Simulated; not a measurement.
Cell and atoms of amorphous germanium (Ge₄₈):

```xyz
48
Lattice="10.3762 0.0000 0.0000 0.0000 10.3762 0.0000 0.0000 0.0000 10.3762" Properties=species:S:1:pos:R:3 pbc="T T T"
Ge     1.4921     0.6810     5.0834
Ge     1.3080     4.5408     5.2219
Ge     9.3905     1.1803     4.8207
Ge     2.8031     6.7373     8.6624
Ge     6.6741     3.0737     7.5278
Ge     3.2758     5.7300     6.3275
Ge    10.3484     8.6997     2.0164
Ge     7.9990     2.8394     0.4641
Ge     3.6199     6.5884     2.7558
Ge     8.7142     2.9950     3.1274
Ge     0.0584     4.9139     0.6616
Ge     2.3241     0.2654     9.0357
Ge     0.5518     2.5651     1.6290
Ge     8.5305     6.7753     0.8929
Ge     0.4849     3.4209     7.2617
Ge    10.1602     5.3410     8.6213
Ge     1.0580     8.5731     5.6321
Ge     3.6378     9.0797     7.4763
Ge     6.3898     4.1421     3.4535
Ge     9.1057     9.1128     4.3537
Ge     8.7659     0.7820     9.4511
Ge     9.6334     5.3508     3.9304
Ge     5.6508     7.6632     8.4812
Ge     3.4879     7.8872     5.0200
Ge     2.9111     1.6454     0.9355
Ge     4.6492    10.2022    10.1903
Ge     8.5012     8.1723     6.7017
Ge     4.2197     4.2207     2.1551
Ge     5.3477     0.7649     7.2092
Ge     2.1065    10.1900     2.6749
Ge     3.6506     2.1244     5.6456
Ge     2.7086     8.0900     0.6966
Ge     0.3518     7.7362     8.0269
Ge     1.0831     6.4198     2.3094
Ge     7.4151     6.4408     3.1697
Ge     5.6394     2.3209     9.8427
Ge     0.2508     9.4475     9.9012
Ge     8.8682     1.9069     7.1591
Ge     2.4158     3.0785     3.5122
Ge     6.4562     8.4936     4.3921
Ge     5.3866     4.3468     5.7848
Ge     4.4964     9.1303     2.4383
Ge     6.4907     6.6682     6.2825
Ge     7.1778     9.7006     8.1722
Ge     6.0079     6.1400     0.0824
Ge     2.7327     2.6048     8.0660
Ge     7.7284     4.8409     9.0906
Ge     4.0074     4.3335     9.9852
```

All values below come from PBE, scalar-relativistic without spin-orbit coupling (plane waves to 420 eV, PAW).

The cell was made by melting and quenching with the CHGNet potential and then relaxed with DFT. The hot cell started wider than the set density and was brought back towards it in steps. It is the lowest in DFT energy of 4 quenches. It is a model cell: composition and starting density were chosen by hand, and all elements were melted together. No dispersion term was used. A short ab initio anneal came between quench and relaxation. Its density started from a set value of 5.18 and ended at 5.18 g/cm³. The quench (nominally 32 K/ps over its main leg) was far faster than any real one, so the model tends to hold more defects than a real film. One small periodic cell is one sample of the glass; other quenches scatter about these values. The volume was held where the preparation left it, at a PBE pressure of 0.4 GPa. Stress components on the final sampling reach 0.9 GPa. On a 2×2×2 Γ-centred mesh force components of up to 0.35 eV/Å stay, since the relaxation ran on one k-point at (1/4, 1/4, 1/4).

Cut-offs for bonds: Ge-Ge 2.85 Å.

### Question
Give the coordination numbers, mean bond lengths and angles.

### Answer

The mean coordination of Ge comes out as 4.17 (3 with 3, 34 with 4, 11 with 5) and the mean Ge-Ge bond is 2.613 Å (spread 0.089 Å, 100 counted). The bond angle at Ge is mean 105.4°, spread 22.6°.

### Question
Which atoms depart from the most common coordination of their element?

### Answer
Ge5 has 5 (Ge38 2.51 Å, Ge41 2.51 Å, Ge47 2.58 Å, Ge36 2.64 Å, Ge29 2.68 Å); Ge9 has 5 (Ge28 2.52 Å, Ge34 2.58 Å, Ge24 2.61 Å, Ge32 2.71 Å, Ge42 2.71 Å); Ge10 has 5 (Ge3 2.57 Å, Ge19 2.61 Å, Ge22 2.65 Å, Ge13 2.71 Å, Ge8 2.76 Å); Ge12 has 5 (Ge37 2.54 Å, Ge46 2.57 Å, Ge18 2.57 Å, Ge26 2.63 Å, Ge25 2.73 Å); Ge14 has 3 (Ge35 2.56 Å, Ge11 2.67 Å, Ge45 2.72 Å; Ge7 at 2.88 Å just beyond); Ge18 has 5 (Ge12 2.57 Å, Ge23 2.66 Å, Ge29 2.69 Å, Ge24 2.73 Å, Ge4 2.76 Å); Ge20 has 5 (Ge3 2.50 Å, Ge27 2.60 Å, Ge7 2.68 Å, Ge17 2.71 Å, Ge40 2.72 Å); Ge31 has 5 (Ge46 2.63 Å, Ge39 2.64 Å, Ge1 2.66 Å, Ge29 2.68 Å, Ge41 2.82 Å); Ge33 has 5 (Ge16 2.53 Å, Ge37 2.54 Å, Ge27 2.63 Å, Ge17 2.63 Å, Ge4 2.72 Å); Ge34 has 5 (Ge11 2.46 Å, Ge7 2.55 Å, Ge9 2.58 Å, Ge22 2.67 Å, Ge32 2.83 Å); Ge41 has 5 (Ge5 2.51 Å, Ge19 2.55 Å, Ge6 2.58 Å, Ge43 2.62 Å, Ge31 2.82 Å); Ge42 has 5 (Ge30 2.62 Å, Ge32 2.70 Å, Ge9 2.71 Å, Ge26 2.84 Å, Ge40 2.84 Å); Ge46 has 3 (Ge15 2.52 Å, Ge12 2.57 Å, Ge31 2.63 Å; Ge48 at 2.88 Å just beyond); Ge48 has 3 (Ge28 2.56 Å, Ge36 2.60 Å, Ge45 2.74 Å; Ge46 at 2.88 Å just beyond).
